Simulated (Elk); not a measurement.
Elk run on Ge (R-3m, 2 atoms in the cell): self-consistent single point.

Computed with Elk with PBE, all-electron FP-LAPW, Elk's shipped species files, default APW+lo basis.

The change in words: lattice scaled by 0.98; ngridk: 5 5 5 → 18 18 18. Reference geometry:
```
Ge
1.0
    0.00000     2.84314     2.84314
    2.84314     0.00000     2.84314
    2.84314     2.84314     0.00000
Ge
2
Direct
  0.00508   0.00508   0.00508
  0.25000   0.25000   0.25000
```

Reference input (self-consistent single point, DFT, PBE, all-electron FP-LAPW, Elk's shipped species files, default APW+lo basis): xctype = 20; rgkmax = 7; stype = 3; swidth = 0.000367493 Ha; ngridk = 5 5 5; rmtscf = 0.89. This run's input differs from it in these lines:

```diff
@@ -22,5 +22,5 @@
 avec
-    0.0000000000    2.8431450000    2.8431450000
-    2.8431450000    0.0000000000    2.8431450000
-    2.8431450000    2.8431450000    0.0000000000
+    0.0000000000    2.7862820000    2.7862820000
+    2.7862820000    0.0000000000    2.7862820000
+    2.7862820000    2.7862820000    0.0000000000
 
@@ -34,3 +34,3 @@
 ngridk
-  5 5 5
+  18 18 18
```

Output, abridged:

```
│ Self-consistent loop started │
│ Loop number : 1 │
 total energy                :     -4202.67323939
│ Loop number : 2 │
 total energy                :     -4202.65050948
RMS change in Kohn-Sham potential (target) :   0.1701798536     (  0.1000000000E-05)
Absolute change in total energy (target)   :   0.2272990647E-01 (  0.1000000000E-03)
│ Loop number : 3 │
 total energy                :     -4201.51325051
RMS change in Kohn-Sham potential (target) :   0.1270385409     (  0.1000000000E-05)
Absolute change in total energy (target)   :    1.142941451     (  0.1000000000E-03)
│ Loop number : 4 │
   [... lines left out ...]
Absolute change in total energy (target)   :   0.1373781006E-02 (  0.1000000000E-03)
│ Loop number : 12 │
 total energy                :     -4198.32761341
RMS change in Kohn-Sham potential (target) :   0.1858825535E-06 (  0.1000000000E-05)
Absolute change in total energy (target)   :   0.3175393895E-03 (  0.1000000000E-03)
│ Loop number : 13 │
 total energy                :     -4198.32763417
RMS change in Kohn-Sham potential (target) :   0.5213667163E-07 (  0.1000000000E-05)
Absolute change in total energy (target)   :   0.5862719263E-04 (  0.1000000000E-03)
Convergence targets achieved

│ Loop number : 14 │

Energies :
 Fermi                       :     0.230554971697
 total energy                :     -4198.32763456

Density of states at Fermi energy :   0.2946151301E-02
 (states/Hartree/unit cell)

Estimated indirect band gap :   0.5451511282E-02
 from k-point      1 to k-point     10
Estimated direct band gap   :   0.1141463562E-01
 at k-point      1

Charges :
 core                        :    36.00000000
 valence                     :    28.00000000
 interstitial                :    4.077010607
 muffin-tins (core leakage)
  species :    1 (Ge)
   atom    1                 :    29.96149470     (  0.1508496692E-02)
   atom    2                 :    29.96149470     (  0.1508496692E-02)
 total in muffin-tins        :    59.92298939
 total calculated charge     :    63.98613030
 total charge                :    64.00000000
 error                       :   0.1386970226E-01

│ Self-consistent loop stopped │
```

The run converged in 14 iterations. The count includes the last loop, which Elk runs after its targets are met. Against the reference run the free energy goes down by 3.9 meV/atom. This mixes the compression with the change of k-mesh, and 5 5 5 is too coarse for Ge, so neither the sign nor the size shows what compression alone does.

The starting cell has typed, rounded lattice constants, without a prior relaxation at this level. Its lattice was rescaled by up to half a per cent. One atom was moved a little off its site on purpose. For this run, on top of that: lattice scaled by 0.98. Values depend on the basis (sphere radii, cutoffs, local orbitals), which need not be converged.

Cost on one core of a shared machine: roughly 3 min.
